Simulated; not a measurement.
Consider ZnGeP2 in the chalcopyrite structure (space group I-42d, No. 122; a = 5.4467 Å, c = 10.7302 Å).

Calculations: r2SCAN (plane waves to 500 eV, PAW, no spin-orbit coupling).

Base values:

* **Band gap**: 1.43 eV
* **Volume per atom**: 19.90 Å³
* **Width of the top valence band**: 1.49 eV
* **Smallest direct gap**: 1.63 eV
* **Gap character**: indirect, Γ → M–S (33 % along)

Perturbation: a hydrostatic pressure of 22.5 GPa.

### Question
How does this affect the band gap?

### Answer
The band gap drops by 0.33 eV (1.43 eV → 1.10 eV).

### Question
Predict the new volume per atom.

### Answer
The volume per atom drops by 3.262 Å³ (19.90 Å³ → 16.63 Å³).

### Question
Estimate the effect on the width of the top valence band.

### Answer
The width of the top valence band goes up by 0.50 eV (1.49 eV → 1.99 eV).

### Question
Predict the new smallest direct gap.

### Answer
The smallest direct gap falls by 0.453 eV to 1.17 eV.

### Question
How does this affect the gap character?

### Answer
The gap character is still indirect, Γ → M–S (33 % along).

Load acts through the strain it causes; cell and atoms are relaxed under it. No phonon test of stability was made. Competing high-pressure phases were not computed.

The program is an electronic-structure code.
